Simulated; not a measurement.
Amorphous germanium oxide (Ge40O80), 120 atoms at 3.64 g/cm³, one PBE-relaxed geometry, zone centre. Methods: PBE, scalar-relativistic without spin-orbit coupling; r2SCAN, scalar-relativistic without spin-orbit coupling. Plane waves to 420 eV (r2SCAN 500 eV). At PBE the levels at the filled edge of the gap are localised (band-tail or defect states). All rungs ran without spin polarisation.

The cell was made by melting and quenching with the CHGNet potential and then relaxed with DFT. O atoms were pushed apart under 1.9 Å during the dynamics, to hinder bonds among them. The hot cell started wider than the set density and was brought back towards it in steps. It is the lowest in DFT energy of 4 quenches. It is a model cell: composition and starting density were chosen by hand, and all elements were melted together. No dispersion term was used. Its density started from a set value of 3.90 and ended at 3.64 g/cm³. The quench (nominally 170 K/ps over its main leg) was far faster than any real one, so the model tends to hold more defects than a real film. One small periodic cell is one sample of the glass; other quenches scatter about these values. The volume was free in the relaxation, at fixed shape. Stress components on the final sampling reach 1.0 GPa. Cycles of charging lowered its energy after that relaxation.

The relaxation ran on the zone centre alone. At PBE the level gap is 2.47 eV on a 2×2×2 Γ-centred mesh, and the spacing at the zone centre alone 2.46 eV.

Task: What zone-centre spacing does r2SCAN give, roughly?

Result: 3.07 eV (+0.61 eV against PBE).

The highest filled and the lowest empty state spread over these numbers of atoms (participation numbers): PBE: 6.2 and 70.3; r2SCAN: 6.3 and 69.2.
